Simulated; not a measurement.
**A computed series for Sb: response to strain**

Base system: Sb (space group R-3m, No. 166; relaxed with 0.1 eV smearing).

```
Sb
1.0
    2.15983     1.24698     3.67447
   -2.15983     1.24698     3.67447
    0.00000    -2.49396     3.67447
Sb
2
Direct
  0.23675   0.23675   0.23675
  0.76325   0.76325   0.76325
```

Cartesian axes are those of the cell as printed.

Strains are applied to the cell and any free atomic positions relax; under biaxial strain the out-of-plane vector relaxes too.

Method: PBE-D3(BJ), no spin-orbit coupling.

Notes on the quantities. energy relative to the base: free energy F; pressure: mean of the normal stresses, compression positive.

```tsv
change	energy relative to the base	volume per atom	pressure	space group
base	0 meV/atom	29.69 Å³	0.0 GPa	R-3m (No. 166)
biaxial strain +0.25 %, plane normal [001], relaxed out of plane	+0.1 meV/atom	29.75 Å³	-0.2 GPa	R-3m (No. 166)
biaxial strain +0.44 %, plane normal [001], relaxed out of plane	+0.3 meV/atom	29.80 Å³	-0.3 GPa	R-3m (No. 166)
isotropic strain +1.12 %	+4.6 meV/atom	30.70 Å³	-1.4 GPa	R-3m (No. 166)
isotropic strain +2.43 %	+21 meV/atom	31.91 Å³	-2.8 GPa	R-3m (No. 166)
uniaxial strain ε_yy = −0.40 %	+0.1 meV/atom	29.57 Å³	0.2 GPa	C2/m (No. 12)
uniaxial strain ε_yy = +4.19 %	+15 meV/atom	30.93 Å³	-1.9 GPa	C2/m (No. 12)
uniaxial strain ε_zz = −5.74 %	+18 meV/atom	27.98 Å³	2.5 GPa	R-3m (No. 166)
```

Stability against distortions was not tested.
